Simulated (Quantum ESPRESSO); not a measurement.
Troubleshooting Quantum ESPRESSO: a failed run on Sr₄N₃ (P1, 7 atoms in the cell). The aim is a self-consistent single point with DFT, PBEsol, plane waves, GBRV 1.5 ultrasoft (PBESOL) pseudopotentials.

Cell that was meant: a = 4.0088 Å, b = 6.4024 Å, c = 6.5981 Å, α = 115.04°, β = 93.14°, γ = 90.58°.

Part of the input:

```fortran
   occupations = 'smearing'
   smearing = 'fermi-dirac'
   degauss = 0.0073499
   nbnd = 26
/
&electrons
   conv_thr = 1e-8
```

Log, with long lists cut:

```
 %%%%%%%%%%%%%%%%%%%%%%%%%%%%%%%%%%%%%%%%%%%%%%%%%%%%%%%%%%%%%%%%%%%%%%%%%%%%%%
     Error in routine setup (1):
     too few bands
 %%%%%%%%%%%%%%%%%%%%%%%%%%%%%%%%%%%%%%%%%%%%%%%%%%%%%%%%%%%%%%%%%%%%%%%%%%%%%%

     stopping ...
```

### Question
Read the log: what does the program object to, and what is the fix?

### Answer
The fault is too few bands; here the program stops on it instead of giving results. To fix it, raise the band count or leave it to the default. The program stopped before any SCF iteration.

An input that runs soundly differs in these lines (not the only fix; some lines may just follow from the change or write a value another way):
```diff
-   nbnd = 26
```

With that input, the run converged in 14 iterations. It had no spin polarisation, so a magnetic state, which the odd number of electrons (55) makes possible, was not tried: free energy E − TS -4635.8596 eV; Fermi level (on the code's own zero) 7.51 eV; pressure -0.67 GPa; largest force (vector length) 0.702 eV/Å (DFT, PBEsol, plane waves, GBRV 1.5 ultrasoft (PBESOL) pseudopotentials).

On the sound input: the starting cell comes from a database of computed structures (which also holds hypothetical and non-ambient phases and stackings), without a prior relaxation at this level. Its atoms were displaced at random from the sites of space group no. 1.
